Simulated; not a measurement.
Consider SnTe in the rock salt structure (space group Fm-3m, No. 225).

```xyz
2
Lattice="0.0000 3.1446 3.1446 3.1446 0.0000 3.1446 3.1446 3.1446 0.0000" Properties=species:S:1:pos:R:3 pbc="T T T"
Sn     0.0000     0.0000     0.0000
Te     3.1446     3.1446     3.1446
```

Cartesian axes are those of the cell as printed.

The values are results of PBEsol, scalar-relativistic without spin-orbit coupling, not measurements.

For the base:

- Volume per atom: 31.09 Å³

The change: tensile biaxial strain of 0.50 % in the plane normal to [001], as in epitaxy on a mismatched substrate; the out-of-plane cell vector and the atoms relax.

Question: What happens to the volume per atom, in-plane stress and energy relative to the base?

Answer: The volume per atom rises by 0.31 Å³ to 31.40 Å³; the mean in-plane stress (compression positive) is -0.7 GPa; the energy grows by 0.7 meV/atom.

Stability against distortions was not tested.
